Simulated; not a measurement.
Cost and result by functional for the surface energy of the (110) surface of rock-salt BaO in its 1x1 cell (cut with top plane Ba + O, bottom plane Ba + O), outermost plane spacing 1.97 Å in the ideal cut, in the program (plane waves, PAW). Single points on the PBE structure, on one kind of machine; costs are rough ratios of the slab run's core time (references not counted) to the cheapest single point. r2SCAN's cost holds its higher cutoff (500 against 420 eV). Differences are taken against HSE06 for comparison alone: no measured value is at hand, so the table doesn't rank accuracy. HSE06 ran on a coarser k-mesh, which lowers its cost and carries part of its shift.

Slab: 14 atoms, Ba7O7, 11.8 Å thick at the start; k 7x5x1, smearing 0.025 eV, dipole-corrected; all atoms relaxed; start symmetry kept, larger cells not searched; no spin, no spin-orbit, no U. These notes are the PBE run's.

```csv
functional,relative cost,surface energy (J/m²),less HSE06 (J/m²)
PBEsol,1,0.80,0.00
RPBE,1,0.61,-0.19
LDA,1,0.90,0.10
r2SCAN,2,0.87,0.06
HSE06,10,0.80,0.00
PBE (the relaxed run's value),–,0.73,-0.08
```

The values span 0.29 J/m², while the single points' costs differ by a factor of roughly 10. Differences are of unrounded values.

The program is a quantum-chemistry and plane-wave code.
